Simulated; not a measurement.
Gap of rock salt CdSe, (001) cell, strained to CaSe (CdSe held in this type, which need not be the stable form; held in plane at the lattice of CaSe), on one geometry relaxed at PBE.

Levels used, each named beside its values: r2SCAN (plane waves to 500 eV, PAW); HSE06 (plane waves to 420 eV, PAW). Geometries and values that name no level are of the first. No spin–orbit coupling. Its k-point mesh 7×7×6, Fermi–Dirac width 0.01 eV. HSE06 ran on meshes of its own (5×5×4); its edges and gaps are taken over the mesh and over extra points off it, mostly where PBE has its edges.

```csv
level,gap (eV)
r2SCAN,___
HSE06,0.15
```

Q: Complete the blanks.

A: 
- r2SCAN, gap (eV): 0.00
